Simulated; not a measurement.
Consider SiO2 (space group P4_2/nmc, No. 137; a = 2.821 Å, c = 8.603 Å). Axes: x, y, z lie along a, b, c of the conventional cell.

All numbers come from PBEsol (PAW, scalar-relativistic without spin-orbit coupling).

One change was made to it. Results:

| quantity | base | after |
|---|---|---|
| width of the top valence band | 0.68 eV | 0.55 eV |
| band gap | 5.03 eV | 3.93 eV |
| pressure | 0.0 kbar | -108.1 kbar |
| electron mass (principal values) | 0.41, 0.41, 0.68 mₑ | 0.41, 0.41, 0.75 mₑ |
| gap character | indirect, M–Γ (48 % along) → Γ | indirect, M–Γ (40 % along) → Γ |

Question: Which change produced these results?
A) uniaxial strain ε_zz = +1.57 %
B) isotropic strain +5.84 %
C) isotropic strain +3.03 %

Answer: B, isotropic strain +5.84 %. For comparison, the band gap in the other runs: isotropic strain +3.03 % gives 4.47 eV; uniaxial strain ε_zz = +1.57 % gives 5.04 eV.

Effective masses come from finite differences of ±0.01 Å⁻¹. One number stands for values within 4 % of each other. Each relaxation kept the symmetry of its starting cell; stability was not tested. The cell may lie outside the range where this phase exists. SiO2 in this structure type is a model phase that may not exist.
